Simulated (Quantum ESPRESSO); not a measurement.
**Short convergence ladders for Y (P-3m1, 2 atoms in the cell)**

```
CELL_PARAMETERS angstrom
      1.81953    -3.15151     0.00000
      1.81953     3.15151     0.00000
      0.00000     0.00000     5.71281
ATOMIC_POSITIONS crystal
  Y  0.33333 0.66667 0.25875
  Y  0.66667 0.33333 0.75000
```

Base method: PBE, SSSP 1.1.2 efficiency (PBE) pseudopotentials (plane waves; Quantum ESPRESSO).

Base settings: ecutwfc = 40 Ry; ecutrho = 320 Ry; occupations = smearing; smearing = gauss; degauss = 0.0073499 Ry; potentials = {Y: Y_pbe_v1.uspp.F.UPF}; K_POINTS = automatic 4 4 2 0 0 0; conv_thr = 1e-11 Ry; mixing_beta = 0.5.

The count of work is k-points × plane waves × bands × iterations; it is no time. 

**The cutoff for other potential files**

Level: DFT, PBE, plane waves, PseudoDojo stringent norm-conserving (PBE) pseudopotentials.

In this ladder: ecutrho = default; pseudopotentials = {Y: Y.upf}.

The second cell is the first with its lattice scaled by 0.98.

The mesh stays at the base's, so the ladder's end is converged at best in this setting alone.

Only quantities that move along the ladder and can be compared are tabulated.

```csv
ecutwfc,free energy less the last step's (meV/atom),energy of the compressed cell less the first (meV/atom),pressure (GPa),largest difference of a force vector from the last step's (eV/Å),count of work / last
34 Ry,1532.02,46.01,-23.24,0.014,0.093
41 Ry,535.16,30.86,-10.52,0.003,0.13
52 Ry,72.48,30.58,-1.39,0.001,0.21
64 Ry,4.27,30.44,0.87,0.000,0.28
75 Ry,0.46,30.44,1.11,0.000,0.33
90 Ry,0.26,30.44,1.11,0.000,0.47
112 Ry,0.07,30.44,1.11,0.000,0.69
150 Ry,0.00,30.44,1.11,0.000,1.0
```

Coarsest ecutwfc that holds the free energy within 1 meV/atom of the last step, with all finer ones: 75 Ry, at 0.33 of the last step's count of work; the step before is off by 4.3 meV/atom.

Coarsest ecutwfc that holds the pressure within 1 GPa of the last step, with all finer ones: 64 Ry, at 0.28 of the last step's count of work; the step before is off by 2.5 GPa.

Coarsest ecutwfc that holds the energy of the compressed cell less the first within 2 meV/atom of the last step, with all finer ones: 41 Ry, at 0.13 of the last step's count of work; the step before is off by 16 meV/atom.

The energy difference between the two cells stays within 1 meV/atom of the last step's from 41 Ry on, the total only from 75 Ry on: much of the error is common to both cells and cancels.

At the lowest cutoff the pressure lies 24.4 GPa under the last step's, the usual sign of Pulay stress in an incomplete plane-wave basis.

**The density cutoff**

The second cell is the first with its lattice scaled by 0.98.

The mesh stays at the base's, so the ladder's end is converged at best in this setting alone.

Only quantities that move along the ladder and can be compared are tabulated.

| ecutrho | free energy less the last step's (meV/atom) | energy of the compressed cell less the first (meV/atom) | pressure (GPa) | largest difference of a force vector from the last step's (eV/Å) |
|---|---|---|---|---|
| 80 Ry | -11.71 | 29.70 | 0.92 | 0.010 |
| 120 Ry | -0.50 | 30.11 | 1.06 | 0.001 |
| 160 Ry | 0.40 | 30.12 | 1.08 | 0.000 |
| 200 Ry | -0.37 | 30.13 | 1.07 | 0.000 |
| 240 Ry | 0.21 | 30.12 | 1.06 | 0.000 |
| 320 Ry | -0.02 | 30.11 | 1.07 | 0.000 |
| 400 Ry | -0.11 | 30.12 | 1.07 | 0.000 |
| 480 Ry | -0.01 | 30.12 | 1.06 | 0.000 |
| 640 Ry | 0.00 | 30.12 | 1.06 | 0.000 |

Coarsest ecutrho that holds the free energy within 5 meV/atom of the last step, with all finer ones: 120 Ry; the step before is off by 12 meV/atom.

Coarsest ecutrho that holds the energy of the compressed cell less the first within 0.2 meV/atom of the last step, with all finer ones: 120 Ry; the step before is off by 0.42 meV/atom.

Coarsest ecutrho that holds the pressure within 0.1 GPa of the last step, with all finer ones: 120 Ry; the step before is off by 0.14 GPa.

The energy difference between the two cells stays within 1 meV/atom of the last step's from 80 Ry on, the total only from 120 Ry on: much of the error is common to both cells and cancels.

On the base run: the starting cell has typed, rounded lattice constants, without a prior relaxation at this level. Its lattice was rescaled by up to half a per cent. One atom was moved a little off its site on purpose. Without a gap this mesh is coarse (it stands for a supercell whose shortest vector is 11 Å).
